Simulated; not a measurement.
**(CdO)6/(YN)6 rock salt (001) superlattice on CdO**

A (001) superlattice of 6 layers of CdO and 6 of YN (both in the rock salt type), in-plane lattice that of CdO; the cell holds Cd6O6Y6N6.

Level of theory: PBE (plane waves to 420 eV, PAW). No spin–orbit coupling; PBE gaps are too small against experiment. Its k-point mesh 9×9×1, Fermi–Dirac width 0.01 eV.

The period is 29.19 Å and the in-plane lattice vector is 3.371 Å. The strain of bulk YN held on this lattice, in plane and along the normal is -2.82 %, then +1.57 % and the PBE gap of the superlattice over the mesh and listed points off it is closed, bands overlapping by 0.3 eV.

```yaml
crystal:
  lattice:
    - [3.37113, 0.00000, 0.00000]
    - [0.00000, 3.37113, 0.00000]
    - [0.00000, 0.00000, 29.18986]
  atoms:
    - { symbol: Cd, position: [0.00000, 0.00000, 0.99919] }
    - { symbol: O, position: [0.50000, 0.50000, 0.99874] }
    - { symbol: Cd, position: [0.50000, 0.50000, 0.08118] }
    - { symbol: O, position: [0.00000, 0.00000, 0.07968] }
    - { symbol: Cd, position: [0.00000, 0.00000, 0.16269] }
    - { symbol: O, position: [0.50000, 0.50000, 0.16245] }
    - { symbol: Cd, position: [0.50000, 0.50000, 0.24456] }
    - { symbol: O, position: [0.00000, 0.00000, 0.24480] }
    - { symbol: Cd, position: [0.00000, 0.00000, 0.32607] }
    - { symbol: O, position: [0.50000, 0.50000, 0.32757] }
    - { symbol: Cd, position: [0.50000, 0.50000, 0.40806] }
    - { symbol: O, position: [0.00000, 0.00000, 0.40851] }
    - { symbol: Y, position: [0.00000, 0.00000, 0.48858] }
    - { symbol: N, position: [0.50000, 0.50000, 0.49290] }
    - { symbol: Y, position: [0.50000, 0.50000, 0.57518] }
    - { symbol: N, position: [0.00000, 0.00000, 0.57580] }
    - { symbol: Y, position: [0.00000, 0.00000, 0.66082] }
    - { symbol: N, position: [0.50000, 0.50000, 0.66107] }
    - { symbol: Y, position: [0.50000, 0.50000, 0.74643] }
    - { symbol: N, position: [0.00000, 0.00000, 0.74619] }
    - { symbol: Y, position: [0.00000, 0.00000, 0.83207] }
    - { symbol: N, position: [0.50000, 0.50000, 0.83145] }
    - { symbol: Y, position: [0.50000, 0.50000, 0.91867] }
    - { symbol: N, position: [0.00000, 0.00000, 0.91435] }
```
